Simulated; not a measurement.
What biaxial strain +1.41 %, plane normal [001], relaxed out of plane does to LiNbO3

Consider LiNbO₃ in the ilmenite-type structure (space group R-3, No. 148), not the usual ferroelectric R3c phase.

```
CELL_PARAMETERS angstrom
      2.59760     1.49972     4.72631
     -2.59760     1.49972     4.72631
      0.00000    -2.99945     4.72631
ATOMIC_POSITIONS crystal
  Li 0.35682 0.35682 0.35682
  Li 0.64318 0.64318 0.64318
  Nb 0.14446 0.14446 0.14446
  Nb 0.85554 0.85554 0.85554
  O  0.21570 0.56109 0.95688
  O  0.78430 0.43891 0.04312
  O  0.56109 0.95688 0.21570
  O  0.43891 0.04312 0.78430
  O  0.95688 0.21570 0.56109
  O  0.04312 0.78430 0.43891
```

Cartesian axes are those of the cell as printed.

The change: biaxial strain +1.41 %, plane normal [001], relaxed out of plane (Cartesian); in-plane vectors clamped, the third vector and the atoms free.

Method: PBEsol/PAW, without spin-orbit coupling. k-mesh 8×8×8 (Γ-centred); smearing 0.05 eV (Fermi–Dirac).

```json
[
 {"quantity": "volume per atom", "base": "11.05 Å³", "changed": "11.31 Å³", "shift": "+0.267 Å³"},
 {"quantity": "energy relative to the base (free energy F)", "base": "0 meV/atom", "changed": "+4.3 meV/atom", "shift": "+4.3 meV/atom"},
 {"quantity": "pressure (mean of the normal stresses, compression positive)", "base": "0.00 GPa", "changed": "-2.88 GPa", "shift": "-2.88 GPa"},
 {"quantity": "band gap", "base": "3.98 eV", "changed": "3.95 eV", "shift": "-0.03 eV"},
 {"quantity": "gap character", "base": "direct on the k-mesh, away from Γ", "changed": "direct on the k-mesh, away from Γ", "shift": "–"},
 {"quantity": "width of the top valence band", "base": "0.32 eV", "changed": "0.31 eV", "shift": "-0.01 eV"},
 {"quantity": "out-of-plane strain", "base": "–", "changed": "-0.41 %", "shift": "–"},
 {"quantity": "ratio −ε⊥/ε∥", "base": "–", "changed": "0.29", "shift": "–"},
 {"quantity": "mean in-plane stress (compression positive)", "base": "–", "changed": "-4.3 GPa", "shift": "–"}
]
```

Stability against distortions was not tested.
